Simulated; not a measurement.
Amorphous C60H24, 84 atoms at 1.50 g/cm³, one PBE-relaxed geometry, zone centre. Methods: PBE-D3(BJ), scalar-relativistic without spin-orbit coupling; r2SCAN, scalar-relativistic without spin-orbit coupling; HSE06-D3(BJ), scalar-relativistic without spin-orbit coupling. Plane waves to 420 eV (r2SCAN 500 eV); exact exchange is cut at the cell's faces. In the spin-polarised cell the level spacing at the Fermi energy can part levels of unlike spin. The PBE spacing changes strongly with the k-mesh, so it is a value of this cell and mesh. The cell holds local moments of both signs that cancel in total. Their absolute sum is 3.5 μB in PBE, 7.1 μB in r2SCAN and 6.8 μB in HSE06, so the spacings differ by spin state as well as by functional. These spin states were not checked for stability.

Preparation: random packing, a CHGNet melt and quench, and a DFT relaxation. The hot cell started wider than the set density and was brought back towards it in steps. It is the lowest in DFT energy of 2 quenches. It is a model cell: composition and starting density were chosen by hand, and all elements were melted together. The geometry includes D3(BJ) dispersion. Its density started from a set value of 1.72 and ended at 1.50 g/cm³. The simulated quench (nominally 1600 K/ps over its main leg) is rapid and tends to freeze in more defects than a deposited or slowly cooled glass has. A cell of this size samples the disorder only roughly. Volume and shape were free in the relaxation. On a 2×2×2 Γ-centred mesh force components of up to 0.16 eV/Å stay, since the relaxation ran on one k-point at (1/4, 1/4, 1/4).

The relaxation ran on one k-point at (1/4, 1/4, 1/4). At PBE the level spacing at the Fermi energy is 0.11 eV on a 2×2×2 Γ-centred mesh, and the spacing at the zone centre alone 0.30 eV.

Q: What zone-centre spacing does r2SCAN give, roughly?

A: 0.70 eV (+0.40 eV against PBE).

Q: What zone-centre spacing does HSE06 give, roughly?

A: 1.06 eV (+0.75 eV against PBE).

The highest filled and the lowest empty state spread over these numbers of atoms (participation numbers): PBE: 25.2 and 24.6; r2SCAN: 20.6 and 28.3; HSE06: 20.2 and 27.3.
